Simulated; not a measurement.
H interstitial in TiSi2 (Fddd). Method: PBE, PAW (plane waves to 420 eV).

Input file:

Input:
```yaml
crystal:
  lattice:
    - [9.61248166, 0.0, 0.0]
    - [0.0, 8.26800779, 0.0]
    - [0.0, 0.0, 8.5621661]
  atoms:
    - { symbol: Ti, position: [0.0, 0.0, 0.4995058445] }
    - { symbol: Ti, position: [0.0, 0.5, 0.0016036376] }
    - { symbol: Ti, position: [0.1260211628, 0.2506117032, 0.749563321] }
    - { symbol: Ti, position: [0.1251369566, 0.7503724174, 0.2512888804] }
    - { symbol: Ti, position: [0.2474234439, -0.0003756938, 0.0020126216] }
    - { symbol: Ti, position: [0.2500331466, 0.5004541182, 0.5012857506] }
    - { symbol: Ti, position: [0.3754155395, 0.2505378937, 0.2513447243] }
    - { symbol: Ti, position: [0.3750271641, 0.7503427691, 0.7513839904] }
    - { symbol: Si, position: [-0.0038724358, 0.1840863218, -0.0080298161] }
    - { symbol: Si, position: [0.0000836575, 0.3370287641, 0.5008321115] }
    - { symbol: Si, position: [-0.0000836575, 0.6629712359, 0.5008321115] }
    - { symbol: Si, position: [0.0038724358, 0.8159136782, -0.0080298161] }
    - { symbol: Si, position: [0.1301148569, 0.0927607287, 0.2572652383] }
    - { symbol: Si, position: [0.1257707626, 0.4140670238, 0.2507303854] }
    - { symbol: Si, position: [0.1256223418, 0.5865482699, 0.7511383425] }
    - { symbol: Si, position: [0.124370082, 0.9150690952, 0.7497117975] }
    - { symbol: Si, position: [0.2525472431, 0.163686874, 0.5028678229] }
    - { symbol: Si, position: [0.2512585292, 0.3372667945, 0.0005866634] }
    - { symbol: Si, position: [0.2524216131, 0.6619865722, 0.0018933033] }
    - { symbol: Si, position: [0.2504266926, 0.8368236643, 0.5010773718] }
    - { symbol: Si, position: [0.375205233, 0.0860712328, 0.752670735] }
    - { symbol: Si, position: [0.3756036949, 0.413545273, 0.7507869356] }
    - { symbol: Si, position: [0.3754337725, 0.5868807639, 0.252096752] }
    - { symbol: Si, position: [0.3756014833, 0.9130150275, 0.251192908] }
    - { symbol: Ti, position: [0.5, 0.0, 0.5019607205] }
    - { symbol: Ti, position: [0.5, 0.5, 0.0013598165] }
    - { symbol: Ti, position: [0.6249728359, 0.2496572309, 0.7513839904] }
    - { symbol: Ti, position: [0.6245844605, 0.7494621063, 0.2513447243] }
    - { symbol: Ti, position: [0.7525765561, 0.0003756938, 0.0020126216] }
    - { symbol: Ti, position: [0.7499668534, 0.4995458818, 0.5012857506] }
    - { symbol: Ti, position: [0.8748630434, 0.2496275826, 0.2512888804] }
    - { symbol: Ti, position: [0.8739788372, 0.7493882968, 0.749563321] }
    - { symbol: Si, position: [0.4998540634, 0.1631110312, 0.0015960531] }
    - { symbol: Si, position: [0.5002556379, 0.3369514286, 0.501609664] }
    - { symbol: Si, position: [0.4997443621, 0.6630485714, 0.501609664] }
    - { symbol: Si, position: [0.5001459366, 0.8368889688, 0.0015960531] }
    - { symbol: Si, position: [0.6243985167, 0.0869849725, 0.251192908] }
    - { symbol: Si, position: [0.6245662275, 0.4131192361, 0.252096752] }
    - { symbol: Si, position: [0.6243963051, 0.586454727, 0.7507869356] }
    - { symbol: Si, position: [0.624794767, 0.9139287672, 0.752670735] }
    - { symbol: Si, position: [0.7495733074, 0.1631763357, 0.5010773718] }
    - { symbol: Si, position: [0.7475783869, 0.3380134278, 0.0018933033] }
    - { symbol: Si, position: [0.7487414708, 0.6627332055, 0.0005866634] }
    - { symbol: Si, position: [0.7474527569, 0.836313126, 0.5028678229] }
    - { symbol: Si, position: [0.875629918, 0.0849309048, 0.7497117975] }
    - { symbol: Si, position: [0.8743776582, 0.4134517301, 0.7511383425] }
    - { symbol: Si, position: [0.8742292374, 0.5859329762, 0.2507303854] }
    - { symbol: Si, position: [0.8698851431, 0.9072392713, 0.2572652383] }
    - { symbol: H, position: [0.0, 0.0, 0.0745588682] }
  host:
    repeats: [2, 1, 1]
    atoms:
      - { symbol: Ti, position: [0.0, 0.0, 0.5] }
      - { symbol: Ti, position: [0.0, 0.5, 0.0] }
      - { symbol: Ti, position: [0.25, 0.25, 0.75] }
      - { symbol: Ti, position: [0.25, 0.75, 0.25] }
      - { symbol: Ti, position: [0.5, 0.0, 0.0] }
      - { symbol: Ti, position: [0.5, 0.5, 0.5] }
      - { symbol: Ti, position: [0.75, 0.25, 0.25] }
      - { symbol: Ti, position: [0.75, 0.75, 0.75] }
      - { symbol: Si, position: [0.0, 0.1631088, 0.0] }
      - { symbol: Si, position: [0.0, 0.3368912, 0.5] }
      - { symbol: Si, position: [0.0, 0.6631088, 0.5] }
      - { symbol: Si, position: [0.0, 0.8368912, 0.0] }
      - { symbol: Si, position: [0.25, 0.0868912, 0.25] }
      - { symbol: Si, position: [0.25, 0.4131088, 0.25] }
      - { symbol: Si, position: [0.25, 0.5868912, 0.75] }
      - { symbol: Si, position: [0.25, 0.9131088, 0.75] }
      - { symbol: Si, position: [0.5, 0.1631088, 0.5] }
      - { symbol: Si, position: [0.5, 0.3368912, 0.0] }
      - { symbol: Si, position: [0.5, 0.6631088, 0.0] }
      - { symbol: Si, position: [0.5, 0.8368912, 0.5] }
      - { symbol: Si, position: [0.75, 0.0868912, 0.75] }
      - { symbol: Si, position: [0.75, 0.4131088, 0.75] }
      - { symbol: Si, position: [0.75, 0.5868912, 0.25] }
      - { symbol: Si, position: [0.75, 0.9131088, 0.25] }
basis:
  ecutwfc: 420
  ecutrho_ratio: 4
  xc_grid: 2
kpoints:
  mp_grid: { grid: [4, 5, 4], shift: [0.5, 0.0, 0.5] }
hamiltonian:
  xc: pbe
  dispersion: none
  pseudopotentials: { paw: { folder: ./paw }, kind: paw }
scf:
  n_extra_bands: 42
  occupations: { method: fermi_dirac, width: 0.05 }
checkpoint:
  read: qp0m0.run
  write: qp0m0.mesh.run
  write_every: 1000
  write_wavefunctions: false
output:
  forces: true
  eigenvalues: true
  eigenstates:
    kpoints:
      - [0.0, 0.0, 0.0]
    e_range: [-1.0, 1.0]
    localisation: true
```

Log, shortened and rounded:

```
WARN dft: RAYON_NUM_THREADS=4 ignored (pool sized by the plan → 4); use --threads N
Pseudopotentials: kind: paw
Pseudopotential: Ti, paw, valence charge 12
Pseudopotential: Si, paw, valence charge 4
Pseudopotential: H, paw, valence charge 1
Functional definition: PBE
Crystal: 49 atoms, lattice volume = 680.487 Å³
Basis set: ecut = 420 eV, 13311 PW (Γ), exchange–correlation on 144×120×120 points (8 copies of the dense FFT grid, shifted against one another)
Bands: 203, of which v1, the nominal top of the filled ones, is band 161 counted from 1 (160 counted from 0)
Symmetry: 2 space group operations
Space group: P2 (ITA 3), of the structure as read, at distance tolerance 8.8e-5 Å
k-points: 20 of 80 (time reversal used)
Initial density: read from a saved state, or passed on in memory by an earlier SCF of this step, an earlier step, the calling program or the single point that …
Stability of the state it starts from, as read at its close in the unpolarized treatment …
Initial wavefunctions: pseudopotential atomic-orbital guess
Eigensolver: davidson
Functional: x = pbe(κ = 0.804, μ = 0.219515), c = pbe(β = 0.066725)
iter 1 solved again at ethr=1.22e-7 eV; its pass at ethr=3.10e-3 eV (dr2=3.92e-4 eV) is discarded
SCF iter   1: F=—  HF=-60381.930391 eV  |F-HF|=—  |Δ(HF+E_count)|=         —  Δρ=5.11e-7  dr2=2.46e-9  ethr=1.22e-7  ⟨swp⟩=4.0  Hψ=28744  notcnv=0  defer=1
all-band conjugate gradients solve this SCF's bands
preconditioner: auto → Kerker (q_TF=auto, 2.407 Å⁻¹)
SCF iter   2: F=—  HF=-60381.930354 eV  |F-HF|=—  |Δ(HF+E_count)|=   3.73e-5  Δρ=4.48e-7  dr2=2.05e-9  ethr=1.00e-12  ⟨swp⟩=11.4  Hψ=19805  notcnv=0
SCF iter   3: F=-60381.930354 eV  HF=-60381.930354 eV  |F-HF|=3.13e-10  |Δ(HF+E_count)|=  2.47e-10  Δρ=1.50e-7  dr2=3.99e-10  ethr=1.00e-12  ⟨swp⟩=1.1  Hψ=9079  notcnv=0
SCF 1 converged in 3 iterations: F = -60381.930354 eV  dr2 = 3.99e-10
NSCF: frozen V_eff on 1 k-points
SCF converged after 3 iterations
Free energy (F): -60381.930354 eV
Harris-Foulkes:  -60381.930354 eV  (|F-HF|=3.13e-10)
Internal energy: -60381.788168 eV  (E = F + TS)
E sigma→0 (E₀):  -60381.859261 eV
Entropy (-TS):   -0.142185 eV (-2.902 meV/atom)
Fermi energy:    12.472571 eV
--- Per-component energies (eV) ---
  E_band       = -1772.493427
  E_kinetic    = 5888.340705
  E_local      = -17162.795248  (includes V_loc(G=0)·N_el)
  E_nonlocal   = 1686.621237
  E_hartree    = 7289.807347
  E_xc         = -3726.901207
  E_vxc        = -3939.748640  (∫ρ·V_xc dr)
  E_paw        = -33039.812654  (= ΣΔE_a)
  E_vpaw       = -2824.524021  (= ΣTr[D̂ρ^β])
  E_aug_tail   = -0.001026  (compensation charges beyond the density's cutoff)
  E_ewald      = -21317.047323
  E_smearing   = -0.142185  (= −TS)
  E_closure    = -0.000000  (closes the sum)
  Σ components = -60381.930354   (vs F -60381.930354, Δ=0.00e0)
  [band-id]    e_kinetic+e_local+e_nonlocal+2·e_hartree+e_vxc+e_vpaw+e_augmentation_tail = -1772.492299   (vs E_band -1772.493427, Δ=1.13e-3)
--- Forces (eV/Å), atoms counted from 1 ---
  atom   1  Ti     0.00000000     0.00000000    -0.00070615
  atom   2  Ti     0.00000000     0.00000000    -0.00064672
  atom   3  Ti    -0.00086097    -0.00041566    -0.00105282
  atom   4  Ti    -0.00005768    -0.00182378     0.00102761
  atom   5  Ti    -0.00104290    -0.00226436     0.00148479
  atom   6  Ti     0.00124123    -0.00560385     0.00075283
  atom   7  Ti     0.00271389    -0.00395739    -0.00015359
  atom   8  Ti    -0.00020416     0.00035192    -0.00159990
  atom   9  Si     0.00184109    -0.00591524     0.00312750
  atom  10  Si     0.00099904     0.00233707    -0.00080145
  atom  11  Si    -0.00099904    -0.00233707    -0.00080145
  atom  12  Si    -0.00184109     0.00591524     0.00312750
  atom  13  Si    -0.00146016     0.00191166     0.00154175
  atom  14  Si    -0.00052862    -0.00079784     0.00227438
  atom  15  Si    -0.00016057    -0.00019361    -0.00240001
  atom  16  Si     0.00216942     0.00218794    -0.00224251
  atom  17  Si     0.00062222     0.00142911     0.00045609
  atom  18  Si    -0.00132775    -0.00027251    -0.00100844
  atom  19  Si     0.00210088     0.00061042    -0.00116070
  atom  20  Si     0.00088054     0.00151482    -0.00057377
  atom  21  Si    -0.00171343     0.00018115     0.00232442
  atom  22  Si    -0.00044543    -0.00134038     0.00075305
  atom  23  Si    -0.00035219    -0.00028543    -0.00054946
  atom  24  Si     0.00275277     0.00123932    -0.00170320
  atom  25  Ti     0.00000000     0.00000000     0.00088695
  atom  26  Ti     0.00000000     0.00000000    -0.00097811
  atom  27  Ti     0.00020416    -0.00035192    -0.00159990
  atom  28  Ti    -0.00271389     0.00395739    -0.00015359
  atom  29  Ti     0.00104290     0.00226436     0.00148479
  atom  30  Ti    -0.00124123     0.00560385     0.00075283
  atom  31  Ti     0.00005768     0.00182378     0.00102761
  atom  32  Ti     0.00086097     0.00041566    -0.00105282
  atom  33  Si     0.00110399    -0.00219016    -0.00140999
  atom  34  Si    -0.00110404    -0.00168777     0.00236039
  atom  35  Si     0.00110404     0.00168777     0.00236039
  atom  36  Si    -0.00110399     0.00219016    -0.00140999
  atom  37  Si    -0.00275277    -0.00123932    -0.00170320
  atom  38  Si     0.00035219     0.00028543    -0.00054946
  atom  39  Si     0.00044543     0.00134038     0.00075305
  atom  40  Si     0.00171343    -0.00018115     0.00232442
  atom  41  Si    -0.00088054    -0.00151482    -0.00057377
  atom  42  Si    -0.00210088    -0.00061042    -0.00116070
  atom  43  Si     0.00132775     0.00027251    -0.00100844
  atom  44  Si    -0.00062222    -0.00142911     0.00045609
  atom  45  Si    -0.00216942    -0.00218794    -0.00224251
  atom  46  Si     0.00016057     0.00019361    -0.00240001
  atom  47  Si     0.00052862     0.00079784     0.00227438
  atom  48  Si     0.00146016    -0.00191166     0.00154175
  atom  49  H      0.00000000     0.00000000    -0.00145243
  max |Σ_I F_I| component: 2.52e-6 eV/Å
--- Band table (eV; the first three rows and the last of 20) ---
  k-point 0: bands = [bands 150 to 171 of 203] ["11.5001", "11.5205", "11.5278", "11.6071", "11.8869", "12.0238", "12.1162", "12.3239", "12.4670", "12.4898", "12.5581", "12.5961", "12.6940", "13.0721", "13.1056", "13.2047", "13.2582", "13.4649", "13.6176", "13.6282", "13.6552", "13.6751"]
  k-point 1: bands = [bands 150 to 171 of 203] ["11.4940", "11.5361", "11.7423", "11.7513", "11.8551", "11.9062", "11.9701", "11.9995", "12.0308", "12.0639", "12.2302", "12.3114", "12.7170", "12.8818", "13.1813", "13.2939", "13.3428", "13.3997", "13.4646", "13.5442", "13.5592", "13.5690"]
  k-point 2: bands = [bands 150 to 171 of 203] ["11.5283", "11.5697", "11.6571", "11.7073", "11.7433", "11.8177", "12.1401", "12.3139", "12.3563", "12.4572", "12.5620", "12.7113", "12.7450", "12.7808", "12.9372", "13.0641", "13.1174", "13.1862", "13.5277", "13.5461", "13.5820", "13.6343"]
  k-point 19: bands = [bands 150 to 171 of 203] ["11.5823", "11.6055", "11.6924", "11.7607", "11.7928", "11.8256", "11.8698", "11.9011", "11.9918", "12.0174", "12.2231", "12.2338", "12.2643", "12.4652", "12.6931", "13.1003", "13.2084", "13.3196", "13.3828", "13.4443", "13.5671", "13.6332"]
```
